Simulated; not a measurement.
```xyz
18
Lattice="4.6810 0.0000 0.0000 -2.3405 4.0539 0.0000 0.0000 0.0000 32.9522" Properties=species:S:1:pos:R:3 pbc="T T T"
Cd     0.0000     0.0000    -0.0847
Te     0.0000     0.0000     2.7872
Cd     0.0000     2.7026     3.7406
Te     0.0000     2.7026     6.6046
Cd     2.3405     1.3513     7.5596
Te     2.3405     1.3513    10.4237
Cd     0.0000     0.0000    11.3798
Te     0.0000     0.0000    14.2440
Cd     0.0000     2.7026    15.2012
Te     0.0000     2.7026    18.0631
Hg     2.3405     1.3513    19.0385
Se     2.3405     1.3513    21.7431
Hg     0.0000     0.0000    22.4968
Se     0.0000     0.0000    25.2125
Hg     0.0000     2.7026    25.9619
Se     0.0000     2.7026    28.6811
Hg     2.3405     1.3513    29.4344
Se     2.3405     1.3513    32.1632
```

Calculation: PBE (plane waves to 420 eV, PAW). Scalar-relativistic, without spin–orbit coupling; with elements this heavy it can move edges by tenths of an eV. Its k-point mesh 9×9×1, Fermi–Dirac width 0.01 eV.

This cell holds two materials in layers. Name them, and give its gap.

A (111) superlattice of 5 double layers of CdTe and 4 of HgSe (both in the zinc blende type), in-plane lattice that of CdTe; the cell holds Cd5Te5Hg4Se4.
strain of bulk HgSe held on this lattice, in plane and along the normal: +5.75 %, then -4.05 %
PBE gap of the superlattice over the mesh and listed points off it: under 0.05 eV
slope of the mean potential energy in CdTe: +0.3 MV/cm × e
slope of the mean potential energy in HgSe: -0.3 MV/cm × e
